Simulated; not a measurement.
A structure of (SrTiO3)3/(SrHfO3)3 cubic perovskite (001) superlattice on SrHfO3 (SrHfO3 held in this type, which need not be the stable form; untilted and non-polar, as the cell's symmetry holds it, where a distortion can lie lower) off equilibrium:

```
CELL_PARAMETERS angstrom
      4.15038     0.00000     0.00000
      0.00000     4.15038     0.00000
      0.00000     0.00000    23.87971
ATOMIC_POSITIONS crystal
  Sr 0.00000 0.00000 0.00000
  O  0.50000 0.50000 0.00000
  Ti 0.50000 0.50000 0.07976
  O  0.50000 0.00000 0.07976
  O  0.00000 0.50000 0.07976
  Sr 0.00000 0.00000 0.15953
  O  0.50000 0.50000 0.15953
  Ti 0.50000 0.50000 0.23929
  O  0.50000 0.00000 0.23929
  O  0.00000 0.50000 0.23929
  Sr 0.00000 0.00000 0.31906
  O  0.50000 0.50000 0.31906
  Ti 0.50000 0.50000 0.39882
  O  0.50000 0.00000 0.39882
  O  0.00000 0.50000 0.39882
  Sr 0.00000 0.00000 0.47859
  O  0.50000 0.50000 0.47859
  Hf 0.50000 0.50000 0.56549
  O  0.50000 0.00000 0.56549
  O  0.00000 0.50000 0.56549
  Sr 0.00000 0.00000 0.65239
  O  0.50000 0.50000 0.65239
  Hf 0.50000 0.50000 0.73929
  O  0.50000 0.00000 0.73929
  O  0.00000 0.50000 0.73929
  Sr 0.00000 0.00000 0.82620
  O  0.50000 0.50000 0.82620
  Hf 0.50000 0.50000 0.91310
  O  0.50000 0.00000 0.91310
  O  0.00000 0.50000 0.91310
```

All values below come from PBE (plane waves to 420 eV, PAW). Spin–orbit coupling is left out; the runs are not spin-polarised. Its k-point mesh 6×6×1, Fermi–Dirac width 0.01 eV.

Q: What forces act on the atoms (eV/Å, in the order given), and what is the pressure?

A: 
```json
[
 {"atom": "Sr1", "Fx": "0.000", "Fy": "0.000", "Fz": "0.224"},
 {"atom": "O2", "Fx": "0.000", "Fy": "0.000", "Fz": "-0.026"},
 {"atom": "Ti3", "Fx": "0.000", "Fy": "0.000", "Fz": "-0.216"},
 {"atom": "O4", "Fx": "0.000", "Fy": "0.000", "Fz": "-0.022"},
 {"atom": "O5", "Fx": "0.000", "Fy": "0.000", "Fz": "-0.022"},
 {"atom": "Sr6", "Fx": "0.000", "Fy": "0.000", "Fz": "0.022"},
 {"atom": "O7", "Fx": "0.000", "Fy": "0.000", "Fz": "0.028"},
 {"atom": "Ti8", "Fx": "0.000", "Fy": "0.000", "Fz": "0.000"},
 {"atom": "O9", "Fx": "0.000", "Fy": "0.000", "Fz": "0.000"},
 {"atom": "O10", "Fx": "0.000", "Fy": "0.000", "Fz": "0.000"},
 {"atom": "Sr11", "Fx": "0.000", "Fy": "0.000", "Fz": "-0.022"},
 {"atom": "O12", "Fx": "0.000", "Fy": "0.000", "Fz": "-0.028"},
 {"atom": "Ti13", "Fx": "0.000", "Fy": "0.000", "Fz": "0.216"},
 {"atom": "O14", "Fx": "0.000", "Fy": "0.000", "Fz": "0.022"},
 {"atom": "O15", "Fx": "0.000", "Fy": "0.000", "Fz": "0.022"},
 {"atom": "Sr16", "Fx": "0.000", "Fy": "0.000", "Fz": "-0.224"},
 {"atom": "O17", "Fx": "0.000", "Fy": "0.000", "Fz": "0.026"},
 {"atom": "Hf18", "Fx": "0.000", "Fy": "0.000", "Fz": "0.177"},
 {"atom": "O19", "Fx": "0.000", "Fy": "0.000", "Fz": "0.017"},
 {"atom": "O20", "Fx": "0.000", "Fy": "0.000", "Fz": "0.017"},
 {"atom": "Sr21", "Fx": "0.000", "Fy": "0.000", "Fz": "-0.020"},
 {"atom": "O22", "Fx": "0.000", "Fy": "0.000", "Fz": "-0.035"},
 {"atom": "Hf23", "Fx": "0.000", "Fy": "0.000", "Fz": "0.000"},
 {"atom": "O24", "Fx": "0.000", "Fy": "0.000", "Fz": "0.000"},
 {"atom": "O25", "Fx": "0.000", "Fy": "0.000", "Fz": "0.000"},
 {"atom": "Sr26", "Fx": "0.000", "Fy": "0.000", "Fz": "0.020"},
 {"atom": "O27", "Fx": "0.000", "Fy": "0.000", "Fz": "0.035"},
 {"atom": "Hf28", "Fx": "0.000", "Fy": "0.000", "Fz": "-0.177"},
 {"atom": "O29", "Fx": "0.000", "Fy": "0.000", "Fz": "-0.017"},
 {"atom": "O30", "Fx": "0.000", "Fy": "0.000", "Fz": "-0.017"}
]
```

Pressure: -4.31 GPa.
